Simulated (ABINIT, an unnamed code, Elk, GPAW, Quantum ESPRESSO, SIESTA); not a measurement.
# Code comparison for GaN (P6_3mc, 4 atoms in the cell)

Self-consistent single point, at a second geometry (lattice scaled by 0.98). First geometry:

```xyz
4
Lattice="3.1376 0.0000 0.0000 -1.5688 2.7172 0.0000 0.0000 0.0000 5.1088" Properties=species:S:1:pos:R:3 pbc="T T T"
Ga     1.5688     0.9057     2.5497
Ga     0.0000     1.8115     5.1041
N      1.5688     0.9057     4.4749
N      0.0000     1.8115     1.9205
```

Shared settings, as the unnamed code writes them: kpoints.mp_grid.grid = 6 6 4; scf.occupations.method = fermi_dirac; scf.occupations.width = 0.05 eV. Potentials and cutoffs stand in the table.

```
code                                                                                                                                model  ΔF from the first geometry (meV/atom)  pressure (GPa)  largest force (eV/Å)  gap on the mesh (eV)       cutoff
----------------  -----------------------------------------------------------------------------------------------------------------------  -------------------------------------  --------------  --------------------  --------------------  -----------
Quantum ESPRESSO                                                                           PBE, GBRV 1.5 ultrasoft (PBE) pseudopotentials                                   96.1           32.20                 0.032                 2.650        50 Ry
unnamed                                                                                                                    PBE, PAW files                                   93.6           31.66                 0.031                 2.628      default
GPAW                                                                                         PBE, GPAW PAW datasets PBE (gpaw-data 1.0.1)                                  144.2               –                 0.038                 2.779       950 eV
Elk                                                                 PBE, all-electron FP-LAPW, Elk's shipped species files, LAPW+lo basis                                   95.0               –                     –                 2.623     rgkmax 8
SIESTA            GGA PBE, numerical atomic orbitals DZP, PseudoDojo PBE standard norm-conserving potentials (rewritten from UPF to PSML)                                  106.2           35.52                 0.049                 2.731  grid 400 Ry
ABINIT                                                                                                        PBE, PAW (JTH v2.0 PBE PAW)                                   97.0           32.77                 0.033                 2.618        26 Ha
```

A dash marks a value that a program does not give, or that is left out as unsure.

Gaps are read on the mesh.

The spread over the programs that give each value: ΔF from the first geometry within 50.6 meV/atom; pressure within 3.86 GPa; largest force within 0.018 eV/Å; gap on the mesh within 0.161 eV.

SIESTA uses small atom-centred bases, whose incompleteness enters pressures, forces and empty levels differently from a plane-wave cutoff. Elk treats all electrons, but the usual bases taken here (sphere radii, linearisation, local orbitals, empty states) were not tested for convergence, so the values are no reference for the others. The unnamed code's pressure is given at a fixed set of plane waves, as the other plane-wave codes print theirs; with its correction for the finite basis it is 31.99 GPa (the shift of 0.33 GPa shows how far the cutoff is from converged). The pressure of GPAW is left out: its cutoff lies under the one at which its stress was checked. In the pressure, SIESTA (by 3.32) lies more than 1 GPa from the median of the plane-wave programs. In the gap, GPAW (by 0.140) lies more than 0.12 eV from the median of the plane-wave programs.

The starting cell comes from a database of computed structures (which also holds hypothetical and non-ambient phases and stackings), without a prior relaxation at this level. Its lattice was rescaled by a random factor within 2.5 % of one. For this run, on top of that: lattice scaled by 0.98.

Left out of this page: CP2K (unsound by tests on forces, stress, charge or solver warnings); FLEUR (with a known weakness of the program).

Keys are those of the unnamed code.
